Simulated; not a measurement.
Functionals compared on NH3 on the 1x1 (111) surface of fcc Al, one in a 2x2 cell, started at the site 'bridge Al-Al (span 2.9 Å)', in the program (plane waves, PAW). The structure was relaxed with PBE; the other rows are single points on it, each with its references at the same level. Cutoff 420 eV (500 eV for r2SCAN).

Slab: 20 atoms, 7.0 Å thick at the start under the adsorbate (thin: gaps and levels are the slab's own); k 6x6x1, smearing 0.1 eV, dipole-corrected; 8 atoms held, the rest relaxed; no symmetry held; no spin, no spin-orbit, no U, no dispersion correction. At the end it is bonded to Al. In PBE it is, or lies within 0.03 eV of, the lowest of the starts that converged. These notes are the PBE run's. Adsorption energies are against NH3(g). A negative adsorption energy means that the adsorbate is more stable on the surface than in its reference.

```json
[
 {"functional": "PBE", "adsorption energy (eV)": "-0.45", "work function of the top face (eV)": "2.11", "change of the work function (eV)": "-1.92", "rough cost of the single point": "–"},
 {"functional": "RPBE", "adsorption energy (eV)": "-0.25", "work function of the top face (eV)": "2.03", "change of the work function (eV)": "-1.92", "rough cost of the single point": "roughly 40 core-seconds"},
 {"functional": "r2SCAN", "adsorption energy (eV)": "-0.53", "work function of the top face (eV)": "1.95", "change of the work function (eV)": "-2.13", "rough cost of the single point": "roughly 80 core-seconds"}
]
```

The program is a quantum-chemistry and plane-wave code.
